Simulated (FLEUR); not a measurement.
**A short convergence ladder for FeRh (P4mm, 2 atoms in the cell)**

```xyz
2
Lattice="3.0071 0.0000 0.0000 0.0000 3.0071 0.0000 0.0000 0.0000 3.0071" Properties=species:S:1:pos:R:3 pbc="T T T"
Fe     0.0000     0.0000     0.0500
Rh     1.5035     1.5035     1.5035
```
Moments meant for the start (each program seeds them in its own way; μB, in the order of the atoms Fe Rh): 4.0 1.0.

Base method: FLEUR with LDA (Vosko-Wilk-Nusair), all-electron FLAPW (FLEUR), scalar-relativistic valence.

Base settings: Kmax = 3.5 1/bohr; GmaxXC = 10.5 1/bohr; xcFunctional = vwn; jspins = 2; l_soc = F; mode = hist; fermiSmearingEnergy = 0.00367493 Htr; mesh (inpgen div1-3) = 4 4 4; inpgen gamma flag = true; Gmax = 10.5 1/bohr.

Core times come from one kind of shared machine, to one figure; runs under 30 s give none.

**The density cutoff**

Moved along: GmaxXC.

The mesh stays at the base's, so the ladder's end is converged at best in this setting alone.

Only quantities that move along the ladder and can be compared are tabulated.

```tsv
Gmax	free energy less the last step's (meV/atom)	core time / last (rough)
7 1/bohr	-1.38	0.8
7.8 1/bohr	-0.33	0.8
8.6 1/bohr	0.29	0.9
9.9 1/bohr	-0.10	0.7
10.5 1/bohr	0.00	0.6
11.1 1/bohr	0.02	0.9
12.1 1/bohr	0.00	0.8
14 1/bohr	0.00	1
```

Coarsest Gmax that holds the free energy within 1 meV/atom of the last step, with all finer ones: 7.8 1/bohr; the step before is off by 1.4 meV/atom.

On the base run: the starting cell comes from a database of computed structures (which also holds hypothetical and non-ambient phases and stackings), without a prior relaxation at this level. Its lattice was rescaled by up to half a per cent. One atom was moved a little off its site on purpose. The magnetic order is the one reached from the typed start; others were not searched systematically. Values depend on the basis (sphere radii, cutoffs, local orbitals), which need not be converged.
